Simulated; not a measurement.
```
CELL_PARAMETERS angstrom
      0.00000     5.69622     5.69622
      5.69622     0.00000     5.69622
      5.74017     5.74017    -0.04395
ATOMIC_POSITIONS crystal
  In 0.99623 0.00944 0.99809
  B  0.02521 0.98990 0.49499
  In 0.99623 0.49623 0.99809
  In 0.00056 0.50056 0.49833
  In 0.50423 0.00423 0.98730
  B  0.48990 0.98990 0.49499
  In 0.50944 0.49623 0.99809
  B  0.48990 0.52521 0.49499
  As 0.11292 0.10347 0.18014
  As 0.15336 0.09685 0.59643
  As 0.12698 0.62698 0.11907
  As 0.15336 0.65336 0.59643
  As 0.60347 0.10347 0.18014
  As 0.63789 0.13789 0.58632
  As 0.60347 0.61292 0.18014
  As 0.59685 0.65336 0.59643
```

Levels used, each named beside its values: PBE (plane waves to 420 eV, PAW); HSE06 (plane waves to 420 eV, PAW). Geometries and values that name no level are of the first. Scalar-relativistic, without spin–orbit coupling; PBE gaps are too small against experiment. Its k-point mesh 4×4×4, Fermi–Dirac width 0.01 eV. HSE06 ran on meshes of its own (3×3×3); its edges and gaps are taken over the mesh and over extra points off it, mostly where PBE has its edges.

Problem. Give the composition and order of this alloy cell, and its volume, bond lengths and gap.

Solution. A 16-atom cell of (In,B)As started in the zinc blende structure, site fractions In 0.625, B 0.375, short-range order -0.07 among the nearest mixed sites of the first mixed sublattice (0 is random, a negative value favours unlike neighbours), space group R3m at the end, an ordered arrangement that its symmetry holds.
| Quantity | Result |
|---|---|
| volume per atom | 23.37 Å³ |
| As–In bonds (within 1.22 times the sum of covalent radii) | 2.619 Å on average, from 2.519 to 2.692 (20) |
| As–B bonds (within 1.22 times the sum of covalent radii) | 2.179 Å on average, from 2.098 to 2.219 (9) |
| check of the structure type | not passed: over a tenth of the atoms count other neighbours than the ideal type within 1.2 times their shortest bond (scaled by covalent radii), so no mixing enthalpy is given |
| PBE gap over the mesh and listed points off it | closed or nearly so |
| HSE06 gap (3×3×3 mesh) | closed |
